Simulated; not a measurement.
Take Mo2N in the anti-anatase structure (space group I4_1/amd, No. 141; a = 4.254 Å, c = 8.028 Å) as the base.

(Cell as relaxed with PBE.)

Levels (PAW, earlier PAW set): PBE (420 eV, without spin-orbit coupling); r2SCAN (500 eV, no SOC).

Each level relaxes its own structure.

| base | PBE | r2SCAN |
|---|---|---|
| volume per atom | 12.10 Å³ | 11.96 Å³ |
| lattice parameter a | 8.038 bohr | 8.041 bohr |
| band gap | zero | zero |

It is then changed as follows: a negative pressure, −1 GPa.

```json
[
 {"quantity": "c/a ratio", "PBE": "1.889", "r2SCAN": "[?]"},
 {"quantity": "shortest interatomic distance", "PBE": "3.960 bohr", "r2SCAN": "[?]"},
 {"quantity": "band gap", "PBE": "zero", "r2SCAN": "[?]"}
]
```

### Question
Given the PBE results, estimate those of r2SCAN.

### Answer

- c/a ratio, r2SCAN: 1.864
- shortest interatomic distance, r2SCAN: 3.951 bohr
- band gap, r2SCAN: zero

PBE's c/a ratio lies 0.025 above r2SCAN's; PBE's shortest interatomic distance lies 0.009 bohr above r2SCAN's (0.2 %); the two agree on the band gap. Neither level is exact; r2SCAN is the comparison here, not a measurement.

Load acts through the strain it causes; cell and atoms are relaxed under it. No phonon test of stability was made. All final runs are without spin polarisation.
